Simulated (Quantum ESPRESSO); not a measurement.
Quantum ESPRESSO run on MgSnP₂ (I-42d, 8 atoms in the cell): self-consistent single point.

Method: LDA (PZ), GBRV 1.5 ultrasoft (LDA) pseudopotentials (plane waves; Quantum ESPRESSO 7.5).

```yaml
crystal:
  lattice:
    - [2.95024, -2.95024, 5.74375]
    - [2.95024, 2.95024, 5.74375]
    - [-2.95024, -2.95024, 5.74375]
  atoms:
    - { symbol: Mg, position: [0.50000, 0.75000, 0.25000] }
    - { symbol: Mg, position: [0.00000, 0.50000, 0.50000] }
    - { symbol: Sn, position: [0.50000, 0.25000, 0.75000] }
    - { symbol: Sn, position: [0.00000, 0.00000, 0.00000] }
    - { symbol: P, position: [0.50444, 0.12500, 0.12056] }
    - { symbol: P, position: [0.00444, 0.37056, 0.87500] }
    - { symbol: P, position: [0.49556, 0.62500, 0.62944] }
    - { symbol: P, position: [0.99556, 0.87944, 0.37500] }
```

Reference input (self-consistent single point, DFT, LDA (PZ), plane waves, GBRV 1.5 ultrasoft (LDA) pseudopotentials): ecutwfc = 40 Ry; ecutrho = 200 Ry; occupations = smearing; smearing = gaussian; degauss = 0.000734986 Ry; potentials = {Mg: mg_lda_v1.4.uspp.F.UPF, Sn: sn_lda_v1.4.uspp.F.UPF, P: p_lda_v1.5.uspp.F.UPF}; K_POINTS = automatic 4 4 4 0 0 0; conv_thr = 1e-09 Ry; mixing_beta = 0.7. This run's input differs from it in these lines:

```diff
@@ -23,2 +23,3 @@
    mixing_beta = 0.7
+   tqr = .true.
 /
```

The program printed (abridged):

```
     Self-consistent Calculation

     iteration #  1     ecut=    40.00 Ry     beta= 0.70

     total energy              =    -629.60928969 Ry
     estimated scf accuracy    <       1.82092840 Ry

     iteration #  2     ecut=    40.00 Ry     beta= 0.70

     total energy              =    -630.19994340 Ry
     estimated scf accuracy    <       0.54884556 Ry

     iteration #  3     ecut=    40.00 Ry     beta= 0.70

     total energy              =    -630.31520490 Ry
     estimated scf accuracy    <       0.02902731 Ry

   [... 4 blocks of this kind left out ...]

     iteration #  8     ecut=    40.00 Ry     beta= 0.70

     total energy              =    -630.32363087 Ry
     estimated scf accuracy    <          4.9E-09 Ry

     iteration #  9     ecut=    40.00 Ry     beta= 0.70
     End of self-consistent calculation

     the Fermi energy is     5.4440 ev

!    total energy              =    -630.32363088 Ry
     estimated scf accuracy    <          7.3E-10 Ry
     smearing contrib. (-TS)   =      -0.00000000 Ry
     internal energy E=F+TS    =    -630.32363088 Ry

     convergence has been achieved in   9 iterations

     Forces acting on atoms (cartesian axes, Ry/au):

     atom    1 type  1   force =    -0.00000000    0.00000000   -0.00000000
     atom    2 type  1   force =    -0.00000000    0.00000000    0.00000000
     atom    3 type  2   force =    -0.00000000   -0.00000000    0.00000000
     atom    4 type  2   force =     0.00000000    0.00000000    0.00000000
     atom    5 type  3   force =    -0.00156467    0.00000000    0.00000000
   [... lines left out ...]

     Total force =     0.003129     Total SCF correction =     0.000032

          total   stress  (Ry/bohr**3)                   (kbar)     P=      -42.64
  -0.00028988   0.00000000   0.00000000          -42.64        0.00        0.00
   0.00000000  -0.00028988  -0.00000000            0.00      -42.64       -0.00
   0.00000000  -0.00000000  -0.00028993            0.00       -0.00      -42.65

   JOB DONE.
```

The run converged in 9 iterations. Against the reference run the free energy stays essentially unchanged (within 1 meV/atom), the pressure goes from -1.89 to -4.26 GPa, the largest force hardly changes (0.041 to 0.040 eV/Å) and the gap on the mesh stays at 1.125 eV.

The starting cell comes from a database of computed structures (which also holds hypothetical and non-ambient phases and stackings), without a prior relaxation at this level. The shift in pressure is a numerical effect of treating the augmentation charges in real space (`tqr`), not a property of the crystal: the program warned that their real-space integrals were too far from their targets. The pressure of this run is therefore no measure of how far the cell is from its equilibrium volume.

Cost on one core of a shared machine: roughly 3 min.
